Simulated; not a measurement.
Start of a relaxation of BaO (rock salt start, 32-atom cell) (held in this type by symmetry, stable or not):

```
CELL_PARAMETERS angstrom
     -5.61000     5.61000     5.61000
      5.61000    -5.61000     5.61000
      5.61000     5.61000    -5.61000
ATOMIC_POSITIONS crystal
  Ba 0.00000 0.25000 0.75000
  Ba 0.00000 0.50000 0.50000
  Ba 0.00000 0.75000 0.25000
  Ba 0.25000 0.00000 0.75000
  Ba 0.00000 0.00000 0.00000
  Ba 0.25000 0.25000 0.50000
  Ba 0.25000 0.50000 0.25000
  Ba 0.50000 0.75000 0.75000
  Ba 0.25000 0.75000 0.00000
  Ba 0.50000 0.00000 0.50000
  Ba 0.50000 0.25000 0.25000
  Ba 0.75000 0.50000 0.75000
  Ba 0.50000 0.50000 0.00000
  Ba 0.75000 0.75000 0.50000
  Ba 0.75000 0.00000 0.25000
  Ba 0.75000 0.25000 0.00000
  O  0.50000 0.75000 0.25000
  O  0.50000 0.00000 0.00000
  O  0.50000 0.25000 0.75000
  O  0.75000 0.50000 0.25000
  O  0.50000 0.50000 0.50000
  O  0.75000 0.75000 0.00000
  O  0.75000 0.00000 0.75000
  O  0.00000 0.25000 0.25000
  O  0.75000 0.25000 0.50000
  O  0.00000 0.50000 0.00000
  O  0.00000 0.75000 0.75000
  O  0.25000 0.00000 0.25000
  O  0.00000 0.00000 0.50000
  O  0.25000 0.25000 0.00000
  O  0.25000 0.50000 0.75000
  O  0.25000 0.75000 0.50000
```

All values below come from PBE (plane waves to 420 eV, PAW). Scalar-relativistic, without spin–orbit coupling. Its k-point mesh 3×3×3, Fermi–Dirac width 0.01 eV.

Held fixed: nothing of the cell; free forces relaxed under 0.03 eV/Å.

**Question.** What does it relax into, and how much energy is released?

**Answer.** The energy falls by 0.055 eV, and the end has space group Fm-3m, which the start had and the run cannot lower.

```
CELL_PARAMETERS angstrom
     -5.57498     5.57498     5.57498
      5.57498    -5.57498     5.57498
      5.57498     5.57498    -5.57498
ATOMIC_POSITIONS crystal
  Ba 0.00000 0.25000 0.75000
  Ba 0.00000 0.50000 0.50000
  Ba 0.00000 0.75000 0.25000
  Ba 0.25000 0.00000 0.75000
  Ba 0.00000 0.00000 0.00000
  Ba 0.25000 0.25000 0.50000
  Ba 0.25000 0.50000 0.25000
  Ba 0.50000 0.75000 0.75000
  Ba 0.25000 0.75000 0.00000
  Ba 0.50000 0.00000 0.50000
  Ba 0.50000 0.25000 0.25000
  Ba 0.75000 0.50000 0.75000
  Ba 0.50000 0.50000 0.00000
  Ba 0.75000 0.75000 0.50000
  Ba 0.75000 0.00000 0.25000
  Ba 0.75000 0.25000 0.00000
  O  0.50000 0.75000 0.25000
  O  0.50000 0.00000 0.00000
  O  0.50000 0.25000 0.75000
  O  0.75000 0.50000 0.25000
  O  0.50000 0.50000 0.50000
  O  0.75000 0.75000 0.00000
  O  0.75000 0.00000 0.75000
  O  0.00000 0.25000 0.25000
  O  0.75000 0.25000 0.50000
  O  0.00000 0.50000 0.00000
  O  0.00000 0.75000 0.75000
  O  0.25000 0.00000 0.25000
  O  0.00000 0.00000 0.50000
  O  0.25000 0.25000 0.00000
  O  0.25000 0.50000 0.75000
  O  0.25000 0.75000 0.50000
```
